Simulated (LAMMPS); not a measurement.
Atomistic model of a symmetric tilt boundary about [1-10] in Cu (fcc), boundary plane (1 1 12) of one grain on (-1 -1 12) of the other.

All values are model results, not measurements: classical force field (static), pair style eam/alloy, file Cu_mishin1.eam.alloy (LAMMPS).

```yaml
boundary energy (lowest found): 0.555 J/m²
excess_volume: 0.12 Å
"Σ": 73
rotation_about_the_axis: 13.44 °
disorientation (full cubic symmetry): 13.44 °
largest_excess_energy_of_an_atom: 0.14 eV
lattice constant at 0 K: 3.615 Å
cost: around 2.5 core-minutes (rough)
```

Potential: file Cu_mishin1.eam.alloy of the LAMMPS distribution; its header cites Mishin, Phys Rev B, 63, 224106 (2001).

Caution: the lowest energy was reached by 1 of 61 starts, so a lower structure may have been missed.
